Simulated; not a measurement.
# Effect of tensor shear ε_xz = +0.29 % on Y

Start from Y in the hcp (Mg type) structure (space group P6_3/mmc, No. 194; a = 3.652 Å, c = 5.703 Å; relaxed with 0.1 eV smearing). Axes: x lies along a and z along c of the hexagonal cell.

Perturbation: a pure shear with ε_xz = ε_zx = 0.0029, atoms relaxed at fixed cell.

Level of theory: PBE, no spin-orbit coupling. k-mesh 18×18×10 (Γ-centred); smearing 0.1 eV (Fermi–Dirac).

The volume per atom remains 32.94 Å³ and the space group changes from P6_3/mmc (No. 194) to C2/c (No. 15). The shortest interatomic distance decreases by 0.0085 Å to 3.538 Å and the energy hardly moves. The band gap stays zero and the stress (xx, yy, zz, yz, xz, xy; compression positive) is (0.0, 0.0, 0.0, 0.0, -0.1, 0.0) GPa.

The cells carry an imposed strain or load. No phonon test of stability was made. The final runs are not spin-polarised.
